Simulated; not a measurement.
Where the default PAW files enter, the runs use the earlier of the program's two default sets.

Here is the system:

```yaml
crystal:
  lattice:
    - [2.96561, 0.00000, 0.00000]
    - [-1.48280, 2.56829, 0.00000]
    - [1.48280, 0.85610, 2.42141]
  atoms:
    - { symbol: Mg, position: [0.00000, 0.00000, 0.00000] }
    - { symbol: O, position: [0.00000, 0.50000, 0.50000] }
```

Space group of this cell: Fm-3m, rock salt. The cell is taken as given; by r2SCAN its mean pressure is 1.7 GPa.

All values below come from r2SCAN (plane waves, PAW).

The current runs along the normal of the first two printed vectors; no spin-orbit coupling. Scaled by the factor s: all lengths (ions clamped). Meshes 14×14×14 and 12×12 across the current in all rows.

```
s     mean pressure (GPa)  slowest mid-gap decay constant κ (1/Å)
----  -------------------  --------------------------------------
0.98                 13.5                                   0.389
1.00                  1.7                                   0.363
1.02                 -7.5                                       ?
```

Take the slope of the slowest mid-gap decay constant κ against ln s from the two given rows, extrapolate to s = 1.02, and say what the run there gives.

Slope = (0.389 − 0.363) / ln 0.98 = -1.29 1/Å. The line gives 0.363 + (-1.29) × ln 1.02 = 0.338 1/Å. The run gives 0.339 1/Å, very close to the line.
